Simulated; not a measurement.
The reference is BN in the zinc blende structure (space group F-43m, No. 216; a = 3.606 Å).

The change: an isotropic linear strain of −2.79 %; the atoms relax in the strained cell.

Levels (PAW): PBEsol (420 eV, no spin-orbit coupling); r2SCAN (500 eV, without spin-orbit coupling); HSE06 (420 eV, without spin-orbit coupling).

At the geometry relaxed with PBEsol, these levels gave the following band gaps, in shuffled order: (a) 5.91 eV, (b) 4.38 eV, (c) 5.11 eV.

Question: Match each gap to its level.

Answer: (a) HSE06; (b) PBEsol; (c) r2SCAN.

Single points use the geometry relaxed with PBEsol. HSE06 was sampled on its mesh, a few special points and the semilocal edge points, so its gap is an upper bound. No phonon test of stability was made.
